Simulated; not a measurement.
Computed with PBE (plane waves to 420 eV, PAW).

Host crystal: 3C silicon carbide, with a band gap (PBE, scalar-relativistic without spin-orbit coupling).

Plane-averaged electrostatic potential energy along the normal, in eV from the Fermi level, for W on the 1x1 (110) surface of 3C silicon carbide (cut with top plane C + Si), one in a 2x2 cell, started at the site 'top Si':

(z (Å), V (eV)): (5.34, 5.16); (5.62, 5.16); (5.91, 5.16); (6.19, 5.16); (6.47, 5.15); (6.75, 5.15); (7.03, 5.14); (7.31, 5.12); (7.59, 5.08); (7.88, 4.99); (8.16, 4.78); (8.44, 4.30); (8.72, 3.22); (9.00, 0.79); (9.28, -4.56); (9.56, -10.09); (9.84, -11.42); (10.12, -8.96); (10.41, -6.97); (10.69, -8.73); (10.97, -12.34); (11.25, -12.57); (11.53, -8.33); (11.81, -3.79); (12.09, -4.13); (12.38, -8.84); (12.66, -12.57); (12.94, -11.38); (13.22, -6.77); (13.50, -4.03); (13.78, -6.78); (14.06, -11.46); (14.34, -12.74); (14.62, -9.16); (14.91, -4.65); (15.19, -4.59); (15.47, -9.00); (15.75, -12.68); (16.03, -11.64); (16.31, -7.15); (16.59, -4.57); (16.88, -7.12); (17.16, -11.81); (17.44, -13.57); (17.72, -10.38); (18.00, -5.23); (18.28, -1.58); (18.56, 0.83); (18.84, 2.61); (19.12, 3.68); (19.41, 4.21); (19.69, 4.48); (19.97, 4.62); (20.25, 4.69); (20.53, 4.73); (20.81, 4.75); (21.09, 4.76); (21.38, 4.77); (21.66, 4.77); (21.94, 4.77); (22.22, 4.77); (22.50, 4.77)

Set-up: 49 atoms, 7.7 Å thick at the start under the adsorbate (thin: gaps and levels are the slab's own); mesh 3x3x1; 0.01 eV smearing; dipole correction on; 24 atoms held, the rest relaxed; symmetry of the start imposed; spin-polarised, ending with about 1.6 μB a cell, a value that depends on the mesh; orders that need a larger cell were not tried, no spin-orbit, no U, no dispersion correction. The slab shows no gap over 0.04 eV on its mesh. At the end it is bonded to 3 C + 4 Si. In PBE it is, or lies within 0.03 eV of, the lowest of the starts that converged.

Problem. The surface cell has an area of 54.26 Å². What dipole along the normal does the step between the two vacuum levels imply?

Solution. the top vacuum level lies 0.39 eV below the bottom one; p = −ε₀ A ΔV (ε₀ = 0.005526 e/(V·Å)) gives 0.12 e·Å a cell.
